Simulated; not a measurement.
ZrO2 (polar orthorhombic (Pca2_1) start, 24-atom cell) (held in this type by symmetry, stable or not), space group Pca2_1.

```
ZrO2
1.0
    0.00000     5.09879     5.12763
    0.00000    -5.09879     5.12763
    5.32357    -5.09879     0.00000
Zr O
8 16
Direct
  0.26789   0.97172   0.03043
  0.76789   0.47172   0.03043
  0.22172   0.51789   0.96957
  0.72172   0.01789   0.96957
  0.73746   0.00215   0.46957
  0.23746   0.50215   0.46957
  0.75215   0.48746   0.53043
  0.25215   0.98746   0.53043
  0.40748   0.97802   0.36450
  0.90748   0.47802   0.36450
  0.22802   0.65748   0.63550
  0.72802   0.15748   0.63550
  0.54298   0.34252   0.13550
  0.04298   0.84252   0.13550
  0.09252   0.29298   0.86450
  0.59252   0.79298   0.86450
  0.83965   0.64823   0.72607
  0.33965   0.14823   0.72607
  0.89823   0.08965   0.27393
  0.39823   0.58965   0.27393
  0.11358   0.87430   0.77393
  0.61358   0.37430   0.77393
  0.62430   0.86358   0.22607
  0.12430   0.36358   0.22607
```

Method: PBE (plane waves to 420 eV, PAW). Spin–orbit coupling is left out; PBE gaps are too small against experiment. Its k-point mesh 4×4×4, Fermi–Dirac width 0.01 eV.

### Question
List the levels next to the gap at Γ of this cell's own (folded) zone, from the top of the valence band (the table ends after a fixed count of bands, which can cut a degenerate set).

### Answer
| band | E − E_v (eV) |
|---|---|
| v4 | -0.758 |
| v3 | -0.255 |
| v2 | -0.121 |
| v1 | 0.000 |
| c1 | 4.052 |
| c2 | 4.052 |
| c3 | 4.052 |
| c4 | 4.052 |
